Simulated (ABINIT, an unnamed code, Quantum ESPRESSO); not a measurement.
Code comparison for Ge (Fd-3m, 2 atoms in the cell)

Self-consistent single point.

```xyz
2
Lattice="0.0000 2.8511 2.8511 2.8511 0.0000 2.8511 2.8511 2.8511 0.0000" Properties=species:S:1:pos:R:3 pbc="T T T"
Ge     0.0000     0.0000     0.0000
Ge     1.4255     1.4255     1.4255
```

Shared settings, as the unnamed code writes them: kpoints.mp_grid.grid = 5 5 5; magnetization.spin_orbit = true; scf.occupations.method = fermi_dirac; scf.occupations.width = 0.0007 Ry. Potentials and cutoffs stand in the table.

```tsv
code	model	pressure (GPa)	cutoff
Quantum ESPRESSO	PBE, spin-orbit coupling, PSlibrary fully relativistic PAW (PBE) pseudopotentials	2.61	30 Ry
ABINIT	PBE, spin-orbit coupling, norm-conserving pseudopotentials (PseudoDojo nc-fr-04 PBE standard)	2.37	39 Ha
unnamed code	PBE with spin-orbit coupling, default PAW files	2.21	30.9 Ry
```

The spread over the programs that give each value: pressure within 0.40 GPa.

The unnamed code's pressure is given at a fixed set of plane waves, as the other plane-wave codes print theirs.

The starting cell has typed, rounded lattice constants, without a prior relaxation at this level. Its lattice was rescaled by a random factor within 2.5 % of one.

Left out of this page: Elk, FLEUR and SIESTA (not drawn, or without a comparable value).

Keys are those of the unnamed code.
